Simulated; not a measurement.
BaF₂ (Pnma, No. 62, 12 atoms in the cell; start mp-555585; a measured phase of this formula has another space group), treated with PBEsol (PAW).

Settings: plane-wave cutoff 520 eV, 6×8×4 k mesh (along the axes of the cell as run), Fermi–Dirac smearing 0.01 eV, scalar-relativistic PAW data made under PBE.

Cell (relaxed at this level):

```xyz
12
Lattice="6.6443 0.0000 0.0000 0.0000 4.0126 0.0000 0.0000 0.0000 7.8578" Properties=species:S:1:pos:R:3 pbc="T T T"
Ba     1.6598     3.0094     0.8997
Ba     4.9845     1.0031     6.9582
Ba     1.6624     1.0031     4.8286
Ba     4.9819     3.0094     3.0293
F      0.1847     1.0031     2.6165
F      6.4596     3.0094     5.2413
F      3.1374     3.0094     6.5455
F      3.5069     1.0031     1.3124
F      4.2603     1.0031     4.4814
F      2.3840     3.0094     3.3764
F      5.7061     3.0094     0.5525
F      0.9382     1.0031     7.3054
```

Give the computed band gap.


- band gap: 7.05 eV

Spin–orbit coupling is not included.

A start named mp-… is a Materials Project structure, which need not be a measured phase.

The program is a first-principles code.
